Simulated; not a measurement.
The complex Ti on the Al site + N vacancy in wurtzite AlN (the Al site; N 1.91 Å away, along c) and its isolated parts, with the Fermi level 2.00 eV above the valence-band maximum, each in its stable bound charge state.

Method: PBE, PAW (plane waves to 420 eV). Details: 96-site cell; 2×2×2 shifted k-points; host gap 4.03 eV; charged states image-corrected; no Hubbard U; not converged in cell size; flagged in the runs: for some of the defects a host whose relaxation on this sampling wasn't shown to rest, a strain field that reaches the edge of the cell.

| defect | charge | E_f, elements as references (eV) |
|---|---|---|
| Ti on the Al site | +1 | 0.49 |
| N vacancy (broken-bond start) [the N site; a neighbour pushed 0.95 Å away from the vacancy] | +1 | 4.48 |
| Ti on the Al site + N vacancy [started at the Al site; N 1.91 Å away, along c] | +1 | 5.35 |

Binding energy, the parts less the complex: 0.49 + 4.48 − (5.35) = -0.38 eV, not bound. The charge changes by −1 on pairing, so the value moves with the Fermi level.
